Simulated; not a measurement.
Here is the system:

```
BN
1.0
    0.01143     1.79956     1.79956
    1.79956     0.01143     1.79956
    1.79956     1.79956     0.01143
B N
1 1
Direct
  0.00010   0.00010   0.00010
  0.24990   0.24990   0.24990
```

All values below come from PBE, rigid bands (plane waves, PAW, scalar-relativistic). Condition of this run: biaxial stress in (111) of 9 GPa (compression positive) (the target of the relaxation). How the cell was made: cell and atoms relaxed with PBEsol, then loaded as said.

**Question.** What conductivity effective mass do dilute electrons have at 300 K?

**Answer.** 0.39 mₑ.

**Question.** Predict the hole conductivity mass (n e² τ/σ) at 300 K, with σ averaged over directions. Is it the same along [111] and in the (111) plane?

**Answer.** 0.70 mₑ from the averaged σ. It differs by direction: holes are heavier along [111] than in the (111) plane.

**Question.** And the band gap?

**Answer.** 4.47 eV at this level; semilocal functionals usually fall short of the measured gap.

Rigid bands, one relaxation time for all states, no polarons. Spin-orbit coupling is left out. Geometry: cell and atoms relaxed with PBEsol.
